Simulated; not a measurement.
Base system: BaTiO$_{3}$ (space group P4mm, No. 99; a = 3.9855 Å, c = 4.2013 Å). Axes: x, y, z lie along a, b, c of the conventional cell.

Structures relaxed with PBE/PAW, no spin-orbit coupling.

Base:

Simulated powder pattern, Cu Kα1, λ = 1.54056 Å (kinematic, ideal powder, no thermal factors, no anomalous dispersion; the 10 strongest lines at most, above 2 %, up to 2θ = 90°):

```tsv
2θ (°)	I/Imax (%)	hkl
22.29	18	(100)
30.90	100	(101)
31.72	46	(110)
38.43	37	(111)
43.02	18	(002)
45.48	32	(200)
54.43	19	(112)
56.00	36	(211)
64.39	19	(202)
88.77	11	(213)
```

After one change:

Simulated powder pattern, Cu Kα1, λ = 1.54056 Å (kinematic, ideal powder, no thermal factors, no anomalous dispersion; the 10 strongest lines at most, above 2 %, up to 2θ = 90°):

| 2θ (°) | I/Imax (%) |
|---|---|
| 21.92 | 10 |
| 23.12 | 18 |
| 32.07 | 100 |
| 32.93 | 47 |
| 39.91 | 37 |
| 44.69 | 18 |
| 47.26 | 31 |
| 56.62 | 19 |
| 58.26 | 36 |
| 67.07 | 20 |

Question: Name the change that was made.
A) isotropic strain −3.56 %
B) biaxial strain −1.04 %, plane normal [001], relaxed out of plane
C) biaxial strain −2.04 %, plane normal [001], relaxed out of plane
D) tensor shear ε_yz = −2.49 %

Answer: A, isotropic strain −3.56 %. Its volume per atom is 11.97 Å³ against 13.35 Å³, and its space group is P4mm (No. 99).

Stability against distortions was not tested. The final runs are not spin-polarised.
